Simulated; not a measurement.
Consider TiSi₂ (space group Cmcm, No. 63; a = 3.5461 Å, b = 13.5634 Å, c = 3.5798 Å). Axes: x, y, z lie along a, b, c of the conventional cell.

(Cell as relaxed with PBE.)

Levels (PAW): PBE (420 eV, without spin-orbit coupling); r2SCAN (500 eV, scalar-relativistic without spin-orbit coupling).

Each level relaxes its own structure.

| base | PBE | r2SCAN |
|---|---|---|
| volume per atom | 14.35 Å³ | 14.16 Å³ |
| band gap | zero | zero |

Perturbation: a pure shear with ε_xy = ε_yx = -0.0035, atoms relaxed at fixed cell.

| quantity | PBE | r2SCAN |
|---|---|---|
| energy relative to the base (free energy F) | +0.2 meV/atom | ___ |
| band gap | zero | ___ |
| shortest interatomic distance | 4.543 bohr | ___ |
| pressure (mean of the normal stresses, compression positive) | 0.0 GPa | ___ |

Q: Predict the r2SCAN column.

A: 
- energy relative to the base (free energy F), r2SCAN: +0.3 meV/atom
- band gap, r2SCAN: zero
- shortest interatomic distance, r2SCAN: 4.497 bohr
- pressure (mean of the normal stresses, compression positive), r2SCAN: 0.0 GPa

PBE's shortest interatomic distance lies 0.046 bohr above r2SCAN's (1.0 %); the two agree on the band gap and pressure. Neither level is exact; r2SCAN is the comparison here, not a measurement.

Without a gap, meshes like the base's 14×14×13 leave anisotropic stresses uncertain by several tenths of a GPa, and small strain energies with them. The cells carry an imposed strain or load. Whether these cells are dynamically stable was not tested. The final runs are not spin-polarised.
